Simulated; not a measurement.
The parent structure is WS2 (space group P6_3/mmc, No. 194; a = 3.154 Å, c = 12.141 Å; layered, stacked along the Cartesian z axis). Axes: x lies along a and z along c of the hexagonal cell.

All numbers come from PBE-D3(BJ) (PAW, scalar-relativistic without spin-orbit coupling).

Strains are applied to the cell and any free atomic positions relax.

One change was made to it. Results:

```tsv
quantity	base	after
hole mass	0.88 mₑ along c, 0.55 mₑ across (at Γ)	0.52 mₑ along x, 0.56 mₑ along y, 0.91 mₑ along z (at Γ)
energy relative to the base (free energy F)	0 meV/atom	+0.5 meV/atom
```

Question: Name the change that was made.
A) uniaxial strain ε_xx = +1.20 %
B) uniaxial strain ε_xx = +0.60 %
C) uniaxial strain ε_xx = +2.40 %

Answer: B, uniaxial strain ε_xx = +0.60 %. For comparison, the energy relative to the base in the other runs: uniaxial strain ε_xx = +2.40 % gives +7.4 meV/atom; uniaxial strain ε_xx = +1.20 % gives +1.9 meV/atom.

Spin-orbit coupling, missing from the scalar runs, can matter with W. The levels and masses belong to the bands next to the band gap. Effective masses come from finite differences of ±0.01 Å⁻¹. Whether these cells are dynamically stable was not tested.
